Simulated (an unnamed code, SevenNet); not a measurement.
**How the bulk modulus of rock-salt LaN moves with the method**

No measured value is used here.

```
level (code)     value (GPa)  cell (Å³/atom)
---------------  -----------  --------------
SevenNet-l3i5            127           18.69
LDA (unnamed code)               ?           17.73
PBE (unnamed code)             122           18.73
PBEsol (unnamed code)          129           18.10
r²SCAN (unnamed code)          131           18.66
```

Task: Complete the blanks.

Result: 
- LDA (unnamed code), value (GPa): 135

LDA, PBE, PBEsol, r²SCAN: the bulk modulus is −V dP/dV from two relaxed cells at ±2 % in volume. Each level is taken at its own relaxed cell. Cutoffs differ between the levels. The unnamed code's density-functional and Hartree–Fock values are scalar-relativistic unless marked +SOC, with PAW data made under PBE.

Machine-learned potentials (SevenNet-l3i5) are trained on DFT data: a solid inside that data is no test of them.
